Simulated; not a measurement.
(SrTiO3)4/(SrZrO3)4 cubic perovskite (001) superlattice on SrTiO3 +3.0% (SrZrO3 held in this type, which need not be the stable form; untilted and non-polar, as the cell's symmetry holds it, where a distortion can lie lower), space group P4/mmm.

```xyz
40
Lattice="4.0546 0.0000 0.0000 0.0000 4.0546 0.0000 0.0000 0.0000 32.4165" Properties=species:S:1:pos:R:3 pbc="T T T"
Sr     0.0000     0.0000     0.0215
O      2.0273     2.0273    -0.0211
Ti     2.0273     2.0273     1.8965
O      2.0273     0.0000     1.9034
O      0.0000     2.0273     1.9034
Sr     0.0000     0.0000     3.8593
O      2.0273     2.0273     3.8446
Ti     2.0273     2.0273     5.7767
O      2.0273     0.0000     5.7788
O      0.0000     2.0273     5.7788
Sr     0.0000     0.0000     7.7132
O      2.0273     2.0273     7.7132
Ti     2.0273     2.0273     9.6496
O      2.0273     0.0000     9.6476
O      0.0000     2.0273     9.6476
Sr     0.0000     0.0000    11.5671
O      2.0273     2.0273    11.5818
Ti     2.0273     2.0273    13.5299
O      2.0273     0.0000    13.5230
O      0.0000     2.0273    13.5230
Sr     0.0000     0.0000    15.4048
O      2.0273     2.0273    15.4475
Zr     2.0273     2.0273    17.5839
O      2.0273     0.0000    17.5805
O      0.0000     2.0273    17.5805
Sr     0.0000     0.0000    19.6751
O      2.0273     2.0273    19.6869
Zr     2.0273     2.0273    21.8062
O      2.0273     0.0000    21.8052
O      0.0000     2.0273    21.8052
Sr     0.0000     0.0000    23.9215
O      2.0273     2.0273    23.9215
Zr     2.0273     2.0273    26.0367
O      2.0273     0.0000    26.0377
O      0.0000     2.0273    26.0377
Sr     0.0000     0.0000    28.1678
O      2.0273     2.0273    28.1561
Zr     2.0273     2.0273    30.2591
O      2.0273     0.0000    30.2625
O      0.0000     2.0273    30.2625
```

Method: PBE (plane waves to 420 eV, PAW). No spin–orbit coupling; the runs are not spin-polarised; PBE gaps are too small against experiment. Its k-point mesh 6×6×1, Fermi–Dirac width 0.01 eV.

Question: List the levels next to the gap at Γ of this cell's own (folded) zone, from the top of the valence band (the table ends after a fixed count of bands, which can cut a degenerate set).

Answer: 
```csv
band,E − E_v (eV)
v4,-0.393
v3,-0.393
v2,-0.348
v1,-0.348
c1,1.771
c2,1.795
c3,1.854
c4,1.916
```
